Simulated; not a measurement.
A zone-centre phonon calculation of CoNiGe (P6_3/mmc, 6 atoms in the cell) with the program.

Method of the run: LDA (PW92), PAW files made with PBE (plane waves).

```
CoNiGe
1.0
    3.99412     0.00000     0.00000
   -1.99706     3.45901     0.00000
    0.00000     0.00000     5.08234
Co Ni Ge
2 2 2
Direct
  0.00000   0.00000   0.50000
  0.00000   0.00000   0.00000
  0.33333   0.66667   0.75000
  0.66667   0.33333   0.25000
  0.33333   0.66667   0.25000
  0.66667   0.33333   0.75000
```

Reference input (self-consistent single point, DFT, PBEsol, plane waves, PAW files made with PBE): kpoints.mp_grid.grid = 9 9 6; hamiltonian.xc = pbesol; hamiltonian.pseudopotentials = {kind: paw} (the program's default PAW files); scf.occupations.method = fermi_dirac; scf.occupations.width = 0.0073 Ry. This run's input differs from it in these lines:

Input:
```diff
@@ -15,3 +15,3 @@
 hamiltonian:
-  xc: pbesol
+  xc: lda
   pseudopotentials: { paw: { folder: ./paw }, kind: paw }
@@ -19,6 +19,4 @@
   occupations: { method: fermi_dirac, width: 0.0073 Ry }
-output:
-  forces: true
-  eigenvalues: true
-  stress: true
+phonons:
+  method: dfpt
```

Output, abridged:

```
SCF iter   1: F=—  HF=-30107.311367 eV  |F-HF|=—  |Δ(HF+E_count)|=         —  Δρ=1.40e-1  dr2=1.31e1  ethr=3.10e-3  ⟨swp⟩=5.5  Hψ=25067  notcnv=0  defer=164
all-band conjugate gradients solve this SCF's bands
preconditioner: auto → Kerker (q_TF=auto, 2.884 Å⁻¹)
SCF iter   2: F=—  HF=-30106.044026 eV  |F-HF|=—  |Δ(HF+E_count)|=    1.27e0  Δρ=6.66e-2  dr2=3.86e0  ethr=3.10e-3  ⟨swp⟩=3.2  Hψ=14835  notcnv=0  defer=294
   [... lines left out ...]
SCF iter  12: F=—  HF=-30105.243773 eV  |F-HF|=—  |Δ(HF+E_count)|=   3.67e-9  Δρ=2.80e-6  dr2=3.56e-9  ethr=1.85e-11  ⟨swp⟩=2.1  Hψ=12344  notcnv=0  defer=253
SCF iter  13: F=—  HF=-30105.243773 eV  |F-HF|=—  |Δ(HF+E_count)|=  7.24e-10  Δρ=4.17e-7  dr2=9.61e-11  ethr=3.63e-12  ⟨swp⟩=3.0  Hψ=15213  notcnv=0  defer=253
SCF iter  14: F=—  HF=-30105.243773 eV  |F-HF|=—  |Δ(HF+E_count)|=  1.46e-11  Δρ=1.91e-7  dr2=2.07e-11  ethr=1.00e-12  ⟨swp⟩=1.0  Hψ=8007  notcnv=0  defer=253
SCF iter  15: F=-30105.243773 eV  HF=-30105.243773 eV  |F-HF|=0.00e0  |Δ(HF+E_count)|=  7.28e-12  Δρ=5.22e-8  dr2=1.04e-12  ethr=1.00e-12  ⟨swp⟩=11.5  Hψ=42865  notcnv=0
SCF 1 converged in 15 iterations: F = -30105.243773 eV  dr2 = 1.04e-12
DFPT response loops at Γ: preconditioner auto → Kerker (q_TF=auto, 2.884 Å⁻¹) (partly filled bands, converged f_vac=0.000) …
Free energy (F): -30105.243773 eV
Internal energy: -30105.079533 eV  (E = F + TS)
E sigma→0 (E₀):  -30105.161653 eV
Entropy (-TS):   -0.164239 eV (-27.373 meV/atom)
Fermi energy:    17.314195 eV
--- Phonons (Γ-DFPT): 6 representative perturbations + reference, on 140 of 486 k-points (Σ response iterations 24) ---
  k mesh reduced under 2 symmetry operations, with k and −k counted as one. Each operation leaves every solved perturbation unchanged …
  ASR residual: 4.676e-4 → 0.000e0 eV/Å²; symmetrization residual: 4.745e-5 eV/Å²
  ASR residual per site (eV/Å²): 4.68e-4 4.68e-4 7.19e-5 7.19e-5 9.11e-5 9.11e-5
  Γ frequencies (cm⁻¹): 0.00 0.00 0.00 92.58 92.58 94.10 114.50 132.23 132.23 155.68 155.68 167.15 189.94 228.15 273.14 273.14 279.31 279.31
  non-analytic LO–TO correction: not included (Born effective charges unavailable; polar crystals: no LO–TO splitting at Γ)
```

The run converged in 15 iterations. 

Summary of the result:
```
Quantity                                                                                                                           Result
--------------------------------------------------------  -------------------------------------------------------------------------------
Free energy E − TS (on the zero of these files)                                                                            -30105.2438 eV
Fermi level (on the code's own zero)                                                                                             17.31 eV
Zone-centre frequencies (cm⁻¹; negative means imaginary)  0, 0, 0, 93, 93, 94, 114, 132, 132, 156, 156, 167, 190, 228, 273, 273, 279, 279
```

The starting cell comes from a database of computed structures (which also holds hypothetical and non-ambient phases and stackings), without a prior relaxation at this level. Spin polarisation is off.

Cost on one core of a shared machine: roughly 5 min.
